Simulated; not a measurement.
```yaml
crystal:
  lattice:
    - [4.13225, 0.00000, 0.00000]
    - [0.00000, 4.13225, 0.00000]
    - [0.00000, 0.00000, 33.80580]
  atoms:
    - { symbol: Al, position: [0.00000, 0.00000, 0.00020] }
    - { symbol: As, position: [0.50000, 0.00000, 0.04168] }
    - { symbol: Al, position: [0.50000, 0.50000, 0.08319] }
    - { symbol: As, position: [0.00000, 0.50000, 0.12470] }
    - { symbol: Al, position: [0.00000, 0.00000, 0.16620] }
    - { symbol: As, position: [0.50000, 0.00000, 0.20771] }
    - { symbol: Al, position: [0.50000, 0.50000, 0.24921] }
    - { symbol: As, position: [0.00000, 0.50000, 0.29072] }
    - { symbol: Al, position: [0.00000, 0.00000, 0.33223] }
    - { symbol: As, position: [0.50000, 0.00000, 0.37373] }
    - { symbol: Al, position: [0.50000, 0.50000, 0.41522] }
    - { symbol: As, position: [0.00000, 0.50000, 0.45653] }
    - { symbol: Ga, position: [0.00000, 0.00000, 0.49856] }
    - { symbol: As, position: [0.50000, 0.00000, 0.54040] }
    - { symbol: Ga, position: [0.50000, 0.50000, 0.58221] }
    - { symbol: As, position: [0.00000, 0.50000, 0.62404] }
    - { symbol: Ga, position: [0.00000, 0.00000, 0.66587] }
    - { symbol: As, position: [0.50000, 0.00000, 0.70771] }
    - { symbol: Ga, position: [0.50000, 0.50000, 0.74954] }
    - { symbol: As, position: [0.00000, 0.50000, 0.79138] }
    - { symbol: Ga, position: [0.00000, 0.00000, 0.83321] }
    - { symbol: As, position: [0.50000, 0.00000, 0.87501] }
    - { symbol: Ga, position: [0.50000, 0.50000, 0.91685] }
    - { symbol: As, position: [0.00000, 0.50000, 0.95888] }
```

These are PBE (plane waves to 420 eV, PAW) values and carry that method's errors. Scalar-relativistic, without spin–orbit coupling; PBE gaps are too small against experiment. Its k-point mesh 8×8×1, Fermi–Dirac width 0.01 eV.

This cell holds two materials in layers. Name them, and give its gap.

A (001) superlattice of 6 double layers of AlAs and 6 of GaAs (both in the zinc blende type), in-plane lattice that of AlAs strained by +2 %; the cell holds Al6As12Ga6.
```
Property                                                                                 Value
-----------------------------------------------------------------------  ---------------------
strain of bulk AlAs held on this lattice, in plane and along the normal  +2.01 %, then -1.93 %
strain of bulk GaAs held on this lattice, in plane and along the normal  +1.71 %, then -1.45 %
PBE gap of the superlattice over the mesh and listed points off it                     0.59 eV
```
